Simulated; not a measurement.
Start from KTaO3 in the cubic perovskite structure (space group Pm-3m, No. 221; a = 3.952 Å). Axes: x, y, z lie along the cube axes.

All numbers come from LDA (PAW, no spin-orbit coupling).

Strains are applied to the cell and any free atomic positions relax; under biaxial strain the out-of-plane vector relaxes too.

One change was made to it. Results:

The smallest direct gap decreases by 0.09 eV, from 2.73 eV to 2.64 eV; the shortest interatomic distance drops by 0.011 Å to 1.965 Å; the energy grows by 13 meV/atom.

Question: What was done to the base?
(A) biaxial strain +1.20 %, plane normal [001], relaxed out of plane
(B) biaxial strain +2.40 %, plane normal [001], relaxed out of plane
(C) biaxial strain +3.00 %, plane normal [001], relaxed out of plane
(D) biaxial strain +1.80 %, plane normal [001], relaxed out of plane

Answer: D, biaxial strain +1.80 %, plane normal [001], relaxed out of plane. For comparison, the energy relative to the base in the other runs: biaxial strain +2.40 %, plane normal [001], relaxed out of plane gives +22 meV/atom; biaxial strain +3.00 %, plane normal [001], relaxed out of plane gives +34 meV/atom; biaxial strain +1.20 %, plane normal [001], relaxed out of plane gives +5.8 meV/atom.

Spin-orbit coupling, missing from the scalar runs, can matter with Ta. The strained cells keep the non-polar P4/mmm symmetry, which holds every atom on its symmetric site, so polar off-centring, which tensile strain favours in this incipient ferroelectric, is left out. Whether these cells are dynamically stable was not tested.
